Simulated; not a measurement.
Starting geometry of a relaxation of a model of amorphous Si22O50H4 on bcc Mo (110), as a machine-learned potential (CHGNet) left it. It is a model cell: composition and starting density were chosen by hand.

```xyz
124
Lattice="9.4825 0.0000 0.0000 0.0000 8.9401 0.0000 0.0000 0.0000 21.4072" Properties=species:S:1:pos:R:3 pbc="T T T"
Mo     9.4547     8.8402     0.3139
Mo     1.5868     2.1980     0.3595
Mo     0.0240     4.2987     0.0412
Mo     1.5220     6.4919     0.4015
Mo     3.0986     8.6544     0.2797
Mo     4.8051     2.0625     0.4245
Mo     3.2551     4.3013     0.1832
Mo     4.7316     6.5507     0.4331
Mo     6.3180     8.7654     0.3801
Mo     7.8027     2.0577     0.2504
Mo     6.3482     4.3518     0.4254
Mo     7.8391     6.6086     0.1836
Mo     1.5940     8.8284     2.4798
Mo     0.0347     2.1362     2.4476
Mo     1.6019     4.3566     2.4046
Mo     9.4824     6.5924     2.4633
Mo     4.7582     8.8178     2.5265
Mo     3.1762     2.1115     2.4539
Mo     4.7664     4.3512     2.4971
Mo     3.1611     6.5712     2.4868
Mo     7.9321     8.8318     2.5085
Mo     6.3805     2.1135     2.5388
Mo     7.9771     4.3691     2.4174
Mo     6.3697     6.6045     2.5132
Mo     0.0301     8.8541     4.7936
Mo     1.5978     2.1381     4.7426
Mo     0.0566     4.3842     4.6966
Mo     1.6102     6.6091     4.7539
Mo     3.2149     8.8261     4.7405
Mo     4.7787     2.1320     4.7703
Mo     3.1972     4.3702     4.7031
Mo     4.7850     6.6013     4.7513
Mo     6.3999     8.8522     4.7954
Mo     7.9871     2.1471     4.7898
Mo     6.3779     4.3757     4.6981
Mo     7.9816     6.6401     4.7924
Mo     1.6622     8.8521     6.8194
Mo     0.1545     2.1802     7.1427
Mo     1.5932     4.3517     6.7860
Mo     0.1212     6.6454     7.0627
Mo     4.8499     8.7774     6.8936
Mo     3.1611     2.1684     6.8330
Mo     4.7781     4.3664     6.8236
Mo     3.1841     6.5025     6.9567
Mo     7.9993     0.1314     7.0423
Mo     6.3630     2.2304     6.8323
Mo     8.0045     4.3342     6.8002
Mo     6.4050     6.5439     6.8703
Si     4.0944     6.0438    10.2165
Si     9.3627     8.3793    12.0819
Si     4.4435     1.0377    14.8668
Si     7.2799     7.6599    18.2506
Si     6.8088     4.4240    10.8283
Si     3.2499     5.5540    13.0799
Si     0.0134     5.8813    10.3967
Si     3.6314     2.9355    19.5214
Si     2.1719     3.1526    14.4784
Si     7.7703     1.4722    10.5113
Si     6.6233     8.7841    12.8392
Si     4.2385     3.5511    16.6145
Si     6.5507     1.5842    19.5198
Si     0.8973     2.9659    10.5087
Si     6.5708     5.6467    16.3434
Si     2.6278     7.4515    15.4425
Si     6.2327     5.7741    13.3680
Si     1.6425     0.6253    19.0383
Si     2.5104     1.0779    12.3483
Si     8.3871     3.7616    18.1024
Si     0.1849     8.5720    16.5832
Si     8.9213     2.3054    15.5799
O      6.0393     7.2488    12.6867
O      8.2056     8.5741    13.2452
O      6.7999     0.2280    18.5905
O      3.8507     0.3200    12.0012
O      3.5883     8.7816    15.4935
O      6.1775     7.9375     8.3068
O      3.3228     5.6135     8.8344
O      9.2859     4.2566    19.3638
O      4.7531     5.0822    13.4985
O      8.7026     0.7199    15.8596
O      3.0130     6.5173    16.7147
O      0.1803     0.6452    19.8044
O      1.2473     0.1398    12.6965
O      0.1470     6.7859    11.7663
O      2.2321     2.1693    19.0489
O      2.1327     2.3301    11.4022
O      4.0006     3.8393    18.1853
O      8.8792     0.1207    10.7095
O      6.7190     2.8958    10.3582
O      6.1836     7.0269    17.1673
O      3.1623     1.8496    13.8659
O      2.7777     3.6380    15.8815
O      1.3570     0.3427    17.4684
O      4.8495     1.7323    19.3306
O      0.7261     2.4931    14.5747
O      6.9999     5.9690    14.8008
O      7.6079     2.9605    14.8862
O      5.3923     5.1107    10.4220
O      8.7415     7.6384    17.5281
O      5.7474     0.6073    14.0307
O      4.8000     2.1056    16.0390
O      7.8054     1.2264     8.8046
O      8.9664     2.5166    11.1524
O      7.0601     4.6880    12.4584
O      2.7523     8.5236    19.6383
O      7.3887     6.7657    19.6072
O      5.2674     4.7059    16.1867
O      2.2201     4.3283    13.3959
O      6.5747     0.7229    11.4793
O      2.8637     6.8301    13.9695
O      7.7385     4.9766    17.2266
O      7.9725     5.3449    10.1483
O      4.4576     7.6375    10.2009
O      7.1288     2.7988    18.5369
O      0.3960     6.7673     9.0797
O      1.1065     2.4822     8.9431
O      0.9838     4.5835    10.5602
O      1.0193     7.7200    15.4809
O      3.1332     5.9041    11.5146
O      9.3199     2.9757    17.0136
H      5.1798     7.8909     9.5491
H      7.6996     3.3161    13.9793
H      3.9160     6.6265    17.0681
H      4.0476     8.6402    11.2239
```

Calculation: PBE, scalar-relativistic without spin-orbit coupling (plane waves to 420 eV, PAW). Sampling: a 2×2×1 Γ-centred mesh; Fermi-Dirac width 0.1 eV; no spin polarisation. The cell may change along c alone.

Neighbours within Mo-Mo 3.04 Å, Mo-Si 2.74 Å, Mo-O 2.42 Å, Mo-H 2.04 Å, Si-Si 2.60 Å, Si-O 2.00 Å, Si-H 1.70 Å, O-O 1.58 Å, O-H 1.16 Å, H-H 0.90 Å count as bonded. Two cations that share two anions don't count as bonded, nor two that share one unless they lie closer than Mo-Mo 2.95 Å, Mo-Si 2.66 Å, Si-Si 2.38 Å.

**Question.** What does the relaxation do?

**Answer.** The energy falls by 31 meV/atom in 25 steps, and the largest force component goes from 1.83 to 0.016 eV/Å. The calculation finished and met its thresholds. The volume changes by -1.0 %, to 1797.4 Å³ (the energy change holds a step of up to some meV/atom where a fresh plane-wave basis is taken at the new cell). Stress components of up to 1.0 GPa stay. Mean coordination at one set of cut-offs (metal atoms count anions alone where O, N, F or Cl are present; crystal and film together): Mo 0.21 to 0.38, Si 4.09 to 4.05, O 2.02 to 2.18, H 1.00 to 1.00.

**Question.** Which 6 atoms move most, and how (Å, apart from the cell's own change and a common shift)?

**Answer.** 
```csv
atom,dx,dy,dz
O82,0.31,0.28,0.41
O116,0.32,0.27,-0.31
O103,0.21,0.11,-0.37
Mo42,-0.16,-0.31,0.25
O77,0.28,-0.29,-0.09
Mo45,-0.15,-0.35,0.10
```
